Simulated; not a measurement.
Base system: BeSe in the zinc blende structure (space group F-43m, No. 216; a = 5.178 Å). Axes: x, y, z lie along the cube axes.

(Cell as relaxed with PBE.)

Levels (PAW, earlier PAW set): PBE (420 eV, without spin-orbit coupling); PBEsol (420 eV, without spin-orbit coupling).

Each level relaxes its own structure.

```json
[
 {"base": "volume per atom", "PBE": "17.35 Å³", "PBEsol": "16.86 Å³"},
 {"base": "lattice parameter a", "PBE": "5.178 Å", "PBEsol": "5.129 Å"},
 {"base": "band gap", "PBE": "2.67 eV", "PBEsol": "2.47 eV"}
]
```

Perturbation: uniaxial stress, 5 GPa tension along x; all other stress components relax to zero.

```tsv
quantity	PBE	PBEsol
mean lateral Poisson ratio	0.25	0.26
band gap	2.49 eV	2.27 eV
valence-band top at Γ (three highest levels, from the VBM)	0.00, 0.00, -0.34 eV	0.00, 0.00, -0.35 eV
```

Under this load, PBE's band gap lies 0.214 eV above PBEsol's. Neither level is exact; PBEsol is the comparison here, not a measurement.

Load acts through the strain it causes; cell and atoms are relaxed under it. Beyond what the load breaks, stability against distortions was not tested.
